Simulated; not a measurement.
# Planar faults of Co

In-plane lattice held at the perfect crystal's; energies per fault against the perfect crystal. Materials are held in the type named, stable or not.

All values below come from PBE (plane waves to 420 eV, PAW). Spin–orbit coupling is left out.

```tsv
fault	layers in the cell	energy (mJ/m²)	excess height (Å)
extrinsic fault in 3C	10	-110	-0.03
E fault in 2H	11	125	+0.04
I1 fault in 2H	12	40	+0.01
I2 fault in 2H	14	90	+0.02
intrinsic fault in 3C	8	-90	-0.03
twin boundary in 3C	12	?	-0.02
```

Problem. What belongs in the gaps?

Solution. 
- twin boundary in 3C, energy (mJ/m²): -50
